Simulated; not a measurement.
# hcp Mg (1 0 0) on 3C silicon carbide (1 1 1) (film strained to the substrate, started from cuts of the bulks and a machine-learned relaxation; slabs C12Si12 and Mg8, which can lie off the formulas)

A periodic stack without vacuum, set up as hcp Mg (1 0 0) on 3C silicon carbide (1 1 1) (film strained to the substrate, started from cuts of the bulks and a machine-learned relaxation; slabs C12Si12 and Mg8, which can lie off the formulas): substrate slab C12Si12, film Mg8, surface cells [[-1, 2], [-1, 0]] and [[0, 1], [-1, 0]], film strained by -3.2 and +3.6 %, outermost planes Si/C and Mg/Mg as cut, which need not be the usual terminations and can put a slab off its formula.

The start was prepared with a machine-learned potential, and the result is one local minimum, with the in-plane cell held and forces under 0.04 eV/Å; the film did not keep its (1 0 0) orientation. It ended as four flat, close-packed layers in ABAB stacking, like hcp Mg (0 0 1), so the film's plane and strains given above describe the start only.

All values below come from PBE (plane waves to 420 eV, PAW). No spin–orbit coupling; the runs are not spin-polarised; PBE gaps are too small against experiment. Its k-point mesh 6×10×1, Fermi–Dirac width 0.05 eV.

* **interface area**: 16.6 Å²
* **period**: 25.15 Å
* **heights between the nearest atoms of the two slabs at the two interfaces**: 1.62 and 2.40 Å
* **Mg–Si contacts across the interfaces within 1.22 times the sum of covalent radii**: 12, mean 2.95 Å
* **C–Mg contacts across the interfaces within 1.22 times the sum of covalent radii**: 6, mean 2.42 Å
* **estimate of the barrier**: withheld, since the two interfaces are unlike
* **slope of the mean potential energy in the substrate**: -2.6 MV/cm × e

```yaml
crystal:
  lattice:
    - [5.36341, 0.00119, -0.10324]
    - [0.00050, 3.09652, 0.06482]
    - [0.61248, -0.60372, 25.13813]
  atoms:
    - { symbol: C, position: [0.48105, 0.50644, 0.05433] }
    - { symbol: C, position: [0.98106, 0.00660, 0.05434] }
    - { symbol: C, position: [0.14537, 0.50753, 0.15482] }
    - { symbol: C, position: [0.64539, 0.00748, 0.15480] }
    - { symbol: C, position: [0.80913, 0.51019, 0.25538] }
    - { symbol: C, position: [0.30915, 0.01020, 0.25538] }
    - { symbol: C, position: [0.47288, 0.51367, 0.35592] }
    - { symbol: C, position: [0.97288, 0.01367, 0.35592] }
    - { symbol: C, position: [0.13674, 0.51739, 0.45643] }
    - { symbol: C, position: [0.63671, 0.01736, 0.45643] }
    - { symbol: C, position: [0.80115, 0.52067, 0.55857] }
    - { symbol: C, position: [0.30113, 0.02072, 0.55860] }
    - { symbol: Si, position: [0.31492, 0.00594, 0.02829] }
    - { symbol: Si, position: [0.81495, 0.50617, 0.02828] }
    - { symbol: Si, position: [0.97940, 0.00703, 0.12969] }
    - { symbol: Si, position: [0.47937, 0.50697, 0.12969] }
    - { symbol: Si, position: [0.64314, 0.00947, 0.23013] }
    - { symbol: Si, position: [0.14312, 0.50949, 0.23013] }
    - { symbol: Si, position: [0.30689, 0.01288, 0.33065] }
    - { symbol: Si, position: [0.80689, 0.51288, 0.33065] }
    - { symbol: Si, position: [0.97072, 0.01658, 0.43117] }
    - { symbol: Si, position: [0.47070, 0.51657, 0.43116] }
    - { symbol: Si, position: [0.63514, 0.01983, 0.53162] }
    - { symbol: Si, position: [0.13512, 0.51990, 0.53163] }
    - { symbol: Mg, position: [0.96795, 0.02186, 0.62313] }
    - { symbol: Mg, position: [0.46841, 0.52168, 0.62313] }
    - { symbol: Mg, position: [0.13865, 0.52609, 0.72565] }
    - { symbol: Mg, position: [0.63870, 0.02598, 0.72565] }
    - { symbol: Mg, position: [0.97476, 0.02718, 0.82966] }
    - { symbol: Mg, position: [0.47462, 0.52703, 0.82954] }
    - { symbol: Mg, position: [0.14028, 0.53103, 0.93304] }
    - { symbol: Mg, position: [0.64090, 0.03082, 0.93286] }
```
